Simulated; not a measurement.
Relaxation of the outer planes of the (11-22) surface of hcp Os in its 1x1 cell, outermost plane spacing 1.16 Å in the ideal cut.

Method: PBE (plane waves to 420 eV, PAW).

Slab: 20 atoms, 10.5 Å thick at the start (thin: gaps and levels are the slab's own); k 8x7x1, smearing 0.1 eV, dipole-corrected; all atoms relaxed; start symmetry kept, larger cells not searched; no spin, no spin-orbit, no U.

```
plane  atoms  bulk spacing to the next (Å)  relaxed spacing (Å)  change (%)  rumpling (Å)
-----  -----  ----------------------------  -------------------  ----------  ------------
1       2 Os                         1.163                0.977       -16.0          0.00
2       2 Os                         1.163                1.205         3.6          0.00
```
